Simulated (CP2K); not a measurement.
**Several settings converged on the (110) slab of GaSb (cut from a parent of space group no. 216; 8 atoms in the cell)**

```
CELL_PARAMETERS angstrom
      6.13050     0.00000     0.00000
      0.00000     4.33492     0.00000
      0.00000     0.00000    20.50231
ATOMIC_POSITIONS crystal
  Ga 0.00000 0.25000 0.44714
  Ga 0.50000 0.75000 0.34142
  Ga 0.00000 0.25000 0.65858
  Ga 0.50000 0.75000 0.55286
  Sb 0.25000 0.25000 0.34142
  Sb 0.75000 0.75000 0.44714
  Sb 0.25000 0.25000 0.55286
  Sb 0.75000 0.75000 0.65858
```

Base method: PBEsol, GPW, DZVP-MOLOPT-SR-GTH basis, GTH-PBE potentials (GTH_POTENTIALS) (CP2K).

Base settings: CUTOFF = 600 Ry; REL_CUTOFF = 50 Ry; SMEAR/METHOD = FERMI_DIRAC; ELECTRONIC_TEMPERATURE = 232.09 K; KPOINTS/SCHEME = MONKHORST-PACK 2 3 1; GAMMA_CENTERED = T; XC_FUNCTIONAL = PBE:PBESOL; Ga/BASIS_SET = DZVP-MOLOPT-SR-GTH-q13; Ga/POTENTIAL = GTH-PBE-q13; Sb/BASIS_SET = DZVP-MOLOPT-SR-GTH-q5.

Core times come from one kind of shared machine, to one figure; runs under 30 s give none.

**The vacuum**

The mesh stays at the base's, so the ladder's end is converged at best in this setting alone.

Only quantities that move along the ladder and can be compared are tabulated; forces are left out, as grid noise moves with the cell; the gap is left out on so coarse a mesh.

```csv
vacuum between outermost atoms (Å),free energy less the last step's (meV/atom),core time / last (rough)
3.0,-83.62,0.2
4.0,-0.19,0.2
5.0,6.45,0.4
6.0,1.71,0.2
7.0,0.56,0.2
8.0,-0.31,0.2
10.0,-0.78,–
12.0,-0.38,0.4
14.0,-0.09,0.5
17.0,-0.52,0.4
20.0,-0.28,0.5
25.0,-0.96,0.7
30.0,0.00,1
```

Smallest vacuum between outermost atoms (Å) that holds the free energy within 2 meV/atom of the last step, with all finer ones: 6.0, at about 0.2 of the last step's time; the step before is off by 6.4 meV/atom.

**The k-point mesh**

Moved along: GAMMA_CENTERED.

Only quantities that move along the ladder and can be compared are tabulated.

| KPOINTS/SCHEME | free energy less the last step's (meV/atom) | largest difference of a force vector from the last step's (eV/Å) |
|---|---|---|
| MONKHORST-PACK 1 2 1 | 155.56 | 0.618 |
| MONKHORST-PACK 2 2 1 | 160.41 | 0.373 |
| MONKHORST-PACK 2 3 1 | 49.54 | 0.104 |
| MONKHORST-PACK 3 4 1 | 17.83 | 0.066 |
| MONKHORST-PACK 4 5 1 | 5.59 | 0.036 |
| MONKHORST-PACK 4 6 1 | 1.80 | 0.022 |
| MONKHORST-PACK 5 7 1 | 0.74 | 0.014 |
| MONKHORST-PACK 6 8 1 | 0.40 | 0.005 |
| MONKHORST-PACK 7 9 1 | 0.26 | 0.003 |
| MONKHORST-PACK 8 10 1 | 0.07 | 0.002 |
| MONKHORST-PACK 9 12 1 | 0.02 | 0.000 |
| MONKHORST-PACK 10 14 1 | 0.00 | 0.000 |

Coarsest KPOINTS/SCHEME that holds the forces within 0.01 eV/Å of the last step, with all finer ones: MONKHORST-PACK 6 8 1; the step before is off by 0.014 eV/Å.

Coarsest KPOINTS/SCHEME that holds the free energy within 1 meV/atom of the last step, with all finer ones: MONKHORST-PACK 5 7 1; the step before is off by 1.8 meV/atom.

**The cutoff of the density grid**

The mesh stays at the base's, so the ladder's end is converged at best in this setting alone.

Only quantities that move along the ladder and can be compared are tabulated; the gap is left out on so coarse a mesh.

```csv
CUTOFF,free energy less the last step's (meV/atom),largest difference of a force vector from the last step's (eV/Å),core time / last (rough)
300 Ry,-100.60,4.642,0.4
360 Ry,-30.72,2.341,–
420 Ry,-4.59,0.445,0.7
510 Ry,0.84,0.036,0.5
600 Ry,1.80,0.121,0.8
720 Ry,1.36,0.022,0.7
900 Ry,0.00,0.000,1
```

Coarsest CUTOFF that holds the forces within 0.02 eV/Å: not settled: the last two steps still differ by 0.022 eV/Å, over half the tolerance, so the ladder does not show it.

Coarsest CUTOFF that holds the free energy within 5 meV/atom of the last step, with all finer ones: 420 Ry; the step before is off by 31 meV/atom.

On the base run: the starting cell has typed, rounded lattice constants, without a prior relaxation at this level. The slab is cut from that crystal, and its faces are unrelaxed. Its lattice was rescaled by up to half a per cent. Values carry the incompleteness of an atom-centred basis. The potentials were made for another functional than the one used. In the base run, forces exceed 1 eV/Å.

Left out of this page: 1 run of the series stopped by limits of time or memory; 1 run of the series outside the window shown, repeating another row's setting, or not comparable.
